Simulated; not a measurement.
Input and output of a self-consistent single point for ZrS2 (P-3m1, 3 atoms in the cell) (unnamed code).

Computed with PBE, PAW files (plane waves; the unnamed code).

The change in words: lattice scaled by 0.98. Reference geometry:
```
ZrS2
1.0
    3.76484     0.00000     0.00000
   -1.88242     3.26045     0.00000
    0.00000     0.00000     6.16130
Zr S
1 2
Direct
  0.00000   0.00000   0.00000
  0.66667   0.33333   0.76209
  0.33333   0.66667   0.23791
```

Reference input (self-consistent single point, DFT, PBE, plane waves, PAW files): kpoints.mp_grid.grid = 8 8 5; hamiltonian.xc = pbe; hamiltonian.pseudopotentials = {kind: paw} (the program's default PAW files); scf.occupations.method = fixed. This run's input differs from it in these lines:

```diff
@@ -3,5 +3,5 @@
   lattice:
-    - [3.76483800, 0.00000000, 0.00000000]
-    - [-1.88241900, 3.26044600, 0.00000000]
-    - [0.00000000, 0.00000000, 6.16129700]
+    - [3.68954100, 0.00000000, 0.00000000]
+    - [-1.84477100, 3.19523700, 0.00000000]
+    - [0.00000000, 0.00000000, 6.03807100]
   atoms:
```

Log, with long lists cut:

```
SCF iter   1: F=—  HF=-5993.705090 eV  |F-HF|=—  |Δ(HF+E_count)|=         —  Δρ=4.53e-2  dr2=4.81e0  ethr=3.10e-3  ⟨swp⟩=5.2  Hψ=3270  notcnv=0  defer=71
all-band conjugate gradients solve this SCF's bands
preconditioner: auto → Resta (q_TF=auto, 2.276 Å⁻¹)
SCF iter   2: F=—  HF=-5992.832500 eV  |F-HF|=—  |Δ(HF+E_count)|=   8.73e-1  Δρ=2.10e-2  dr2=7.26e-1  ethr=3.10e-3  ⟨swp⟩=2.8  Hψ=1253  notcnv=0  defer=75
   [... lines left out ...]
SCF iter   5: F=—  HF=-5992.659399 eV  |F-HF|=—  |Δ(HF+E_count)|=   3.49e-3  Δρ=6.57e-4  dr2=5.62e-4  ethr=3.87e-5  ⟨swp⟩=2.0  Hψ=966  notcnv=0  defer=80
SCF iter   6: F=—  HF=-5992.660270 eV  |F-HF|=—  |Δ(HF+E_count)|=   8.71e-4  Δρ=1.56e-4  dr2=1.76e-5  ethr=2.34e-6  ⟨swp⟩=2.0  Hψ=1019  notcnv=0  defer=80
SCF iter   7: F=—  HF=-5992.660308 eV  |F-HF|=—  |Δ(HF+E_count)|=   3.79e-5  Δρ=3.62e-5  dr2=1.13e-6  ethr=7.33e-8  ⟨swp⟩=2.1  Hψ=977  notcnv=0  defer=62
SCF iter   8: F=-5992.660311 eV  HF=-5992.660311 eV  |F-HF|=1.44e-7  |Δ(HF+E_count)|=   2.95e-6  Δρ=9.27e-6  dr2=9.36e-8  ethr=4.17e-10  ⟨swp⟩=10.8  Hψ=4151  notcnv=0
SCF 1 converged in 8 iterations: F = -5992.660311 eV  dr2 = 9.36e-8
Free energy (F): -5992.660311 eV
Internal energy: -5992.660311 eV  (E = F + TS)
E sigma→0 (E₀):  -5992.660311 eV
Fermi energy:    6.441854 eV
--- Forces (eV/Å), atoms counted from 1 ---
  atom   1  Zr     0.00000000    -0.00000000     0.00000000
  atom   2  S      0.00000000     0.00000000    -0.06341192
  atom   3  S     -0.00000000    -0.00000000     0.06341192
--- Stress (GPa, compression-positive) ---
        0.290467      -0.000000      -0.000000
       -0.000000       0.290467       0.000000
       -0.000000       0.000000       1.320928
  P = ⅓ Tr σ = 0.6340 GPa (6.340 kbar)
  The stress holds the Pulay correction. Without it, at fixed plane waves, as pw.x and ABINIT print it: P = 0.6250 GPa
```

The run converged in 8 iterations. Against the reference run the free energy falls by 17.7 meV/atom, the pressure goes from -4.20 to 0.63 GPa, the largest force goes from 0.577 to 0.063 eV/Å and the gap on the mesh goes from 1.077 to 1.053 eV.

The starting cell comes from a database of computed structures (which also holds hypothetical and non-ambient phases and stackings), without a prior relaxation at this level. Its lattice was rescaled by a random factor within 2.5 % of one. For this run, on top of that: lattice scaled by 0.98. The unnamed code's pressure includes its estimate of the finite-basis (Pulay) stress.

Keys are those of the unnamed code.
